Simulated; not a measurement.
Band offset of AlP/AlAs (10-10) on AlAs by the potential line-up, from a (10-10) superlattice of 4 layers of AlP and 4 of AlAs (both in the wurtzite type), in-plane lattice that of AlAs; the cell holds Al16P8As8 (AlP and AlAs held in this type, which need not be the stable form). Offsets are the edge of AlAs less that of AlP.

Values marked by level come from PBE (plane waves to 420 eV, PAW); HSE06 (plane waves to 420 eV, PAW). Geometries and values that name no level are of the first. Scalar-relativistic, without spin–orbit coupling; PBE gaps are too small against experiment. Its k-point mesh 6×4×1, Fermi–Dirac width 0.01 eV. HSE06 ran on meshes of its own (5×3×3); its edges and gaps are taken over the mesh and over extra points off it, mostly where PBE has its edges.

```
quantity (eV)                                          AlP   AlAs
---------------------------------------------------  -----  -----
valence edge over the bulk's mean potential (HSE06)  2.153  0.722
conduction edge over the same (HSE06)                4.333  3.089
```

In the superlattice the mean electrostatic potential energy in AlAs lies +1.649 eV against that in AlP (PBE).

Problem. Work out the offsets and the type of alignment.

Solution. Valence: 0.722 − (2.153) + (+1.649) = +0.22 eV. Conduction: 3.089 − (4.333) + (+1.649) = +0.41 eV. The junction is type II (staggered).
